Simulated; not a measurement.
Start of a relaxation of (Si)3/(Ge)3 zinc blende (110) superlattice on Si:

```yaml
crystal:
  lattice:
    - [3.86904, 0.00000, 0.00000]
    - [0.00000, 5.46735, 0.00000]
    - [0.00000, 0.00000, 12.13019]
  atoms:
    - { symbol: Si, position: [0.00000, 0.00000, 0.00000] }
    - { symbol: Si, position: [0.50000, 0.25000, 0.00000] }
    - { symbol: Si, position: [0.50000, 0.50000, 0.15948] }
    - { symbol: Si, position: [0.00000, 0.75000, 0.15948] }
    - { symbol: Si, position: [0.00000, 0.00000, 0.31896] }
    - { symbol: Si, position: [0.50000, 0.25000, 0.31896] }
    - { symbol: Ge, position: [0.50000, 0.50000, 0.48563] }
    - { symbol: Ge, position: [0.00000, 0.75000, 0.48563] }
    - { symbol: Ge, position: [0.00000, 0.00000, 0.65948] }
    - { symbol: Ge, position: [0.50000, 0.25000, 0.65948] }
    - { symbol: Ge, position: [0.50000, 0.50000, 0.83333] }
    - { symbol: Ge, position: [0.00000, 0.75000, 0.83333] }
```

These are PBE (plane waves to 420 eV, PAW) values and carry that method's errors. Spin–orbit coupling is left out. Its k-point mesh 8×6×3, Fermi–Dirac width 0.01 eV.

Held fixed: cell quantities a, b, angles; free forces relaxed under 0.02 eV/Å.

**Question.** What does it relax into, and how much energy is released?

**Answer.** The energy falls by 0.138 eV, and the end has space group Pmma, which the start had and the run cannot lower.

```yaml
crystal:
  lattice:
    - [3.86904, 0.00000, 0.00000]
    - [0.00000, 5.46735, 0.00000]
    - [0.00000, 0.00000, 12.04443]
  atoms:
    - { symbol: Si, position: [0.00000, 0.00264, 0.00066] }
    - { symbol: Si, position: [0.50000, 0.24736, 0.00066] }
    - { symbol: Si, position: [0.50000, 0.50154, 0.15948] }
    - { symbol: Si, position: [0.00000, 0.74846, 0.15948] }
    - { symbol: Si, position: [0.00000, 0.00264, 0.31830] }
    - { symbol: Si, position: [0.50000, 0.24736, 0.31830] }
    - { symbol: Ge, position: [0.50000, 0.49181, 0.48494] }
    - { symbol: Ge, position: [0.00000, 0.75819, 0.48494] }
    - { symbol: Ge, position: [0.00000, 0.99276, 0.65948] }
    - { symbol: Ge, position: [0.50000, 0.25724, 0.65948] }
    - { symbol: Ge, position: [0.50000, 0.49181, 0.83402] }
    - { symbol: Ge, position: [0.00000, 0.75819, 0.83402] }
```
